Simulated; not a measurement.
We consider SnS (Cmcm, No. 63, 4 atoms in the cell; start COD 9008295; cell measured at 905 K), described by r²SCAN+rVV10 (plane waves, PAW).

Numerical settings: plane-wave cutoff 560 eV, 10×10×8 k mesh (along the axes of the cell as run), Fermi–Dirac smearing 0.01 eV, scalar-relativistic PAW data made under PBE.

Cell (relaxed at this level):

```xyz
4
Lattice="2.0315 -5.7824 0.0000 2.0315 5.7824 0.0000 0.0000 0.0000 4.0641" Properties=species:S:1:pos:R:3 pbc="T T T"
Sn     2.0315    -4.3359     1.0160
Sn     2.0315     4.3359     3.0481
S      2.0315    -1.7614     1.0160
S      2.0315     1.7614     3.0481
```

Question: Estimate the band gap and Γ–Γ gap that the calculation returns.

Answer: 
* **band gap**: 0.31 eV (on the SCF k mesh)
* **Γ–Γ gap**: 4.44 eV

Note: the relaxation could not lower the start's symmetry, so the cell can be a saddle point above a distorted one.

Spin–orbit coupling is not included.
